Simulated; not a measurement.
The reference is ZnO in the wurtzite structure (space group P6_3mc, No. 186; a = 3.2795 Å, c = 5.2937 Å). Axes: x lies along a and z along c of the hexagonal cell.

All numbers come from PBE, PAW, 420 eV (without spin-orbit coupling).

Perturbation: the cell is stretched by 2.40 % along x with no lateral relaxation, atoms relaxed at fixed cell.

**Question.** Predict the stress tensor and what it implies for the stiffness.

**Answer.** Stress of the strained cell less that of the base (GPa, compression positive):
```
  -4.40    0.00    0.00
   0.00   -2.40    0.00
   0.00    0.00   -2.07
```

Then −Δσ_ii/ε with ε = 0.0240 gives secant stiffness values (nonlinear terms included at this strain): C11 ≈ 183 GPa, C12 ≈ 100 GPa and C13 ≈ 86 GPa.

As a check, the harmonic strain energy −½ V₀ Δσ:ε is 4.1 meV/atom; the computed energy rise is 4.1 meV/atom.

Stability against distortions was not tested.
